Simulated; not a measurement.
Data:

End structure of a constructed model of the (111)A surface of zinc-blende ZnSe, Zn-terminated, 2x2 Zn adatom started at T4, which relaxed to a bridge site between two surface Zn atoms (bottom of the slab: 2 H on 4 bottom sites):

```
CELL_PARAMETERS angstrom
      8.10981     0.00000     0.00000
     -4.05491     7.02331     0.00000
      0.00000     0.00000    30.50000
ATOMIC_POSITIONS crystal
  Se 0.99819 0.00172 0.32949
  Se 0.50152 0.99848 0.31442
  Se 0.00138 0.49862 0.31425
  Se 0.49828 0.50181 0.32949
  Zn 0.34840 0.15160 0.34883
  Zn 0.81514 0.18545 0.34846
  Zn 0.31455 0.68486 0.34846
  Zn 0.84868 0.65132 0.34916
  Se 0.33333 0.16667 0.43015
  Se 0.83333 0.16667 0.43015
  Se 0.33333 0.66667 0.43015
  Se 0.83333 0.66667 0.43015
  Zn 0.16667 0.33333 0.45729
  Zn 0.66667 0.33333 0.45729
  Zn 0.16667 0.83333 0.45729
  Zn 0.66667 0.83333 0.45729
  Se 0.16687 0.33313 0.53909
  Se 0.66980 0.33828 0.53884
  Se 0.16172 0.83020 0.53884
  Se 0.66678 0.83322 0.53803
  Zn 0.99742 0.00043 0.56650
  Zn 0.49916 0.00084 0.56305
  Zn 0.00224 0.49776 0.56845
  Zn 0.49957 0.50258 0.56650
  Se 0.99140 0.00731 0.64869
  Se 0.50188 0.99812 0.64262
  Se 0.00635 0.49365 0.65278
  Se 0.49269 0.50860 0.64869
  Zn 0.33587 0.16413 0.65149
  Zn 0.81786 0.17728 0.69229
  Zn 0.32272 0.68214 0.69229
  Zn 0.83610 0.66390 0.65539
  H  0.00479 0.99598 0.28103
  H  0.50402 0.49521 0.28103
  Zn 0.58367 0.91633 0.73685
```

Set-up: 35 atoms, 14.0 Å thick at the start with caps and adatoms; mesh 3x3x1; 0.025 eV smearing; dipole correction on; 8 atoms held, the rest relaxed; held to the start's symmetry, so lower structures may exist; no spin, no spin-orbit, no U. In PBE it is, or lies within 0.01 eV a 1x1 cell of, the lowest of the 3 structures of its composition computed so far; subsurface sites and larger cells were not tried.

What gap of the slab on its k-mesh does PBE give?

0.46 eV

What is the computed highest filled level below the top vacuum level (PBE)?

4.29 eV
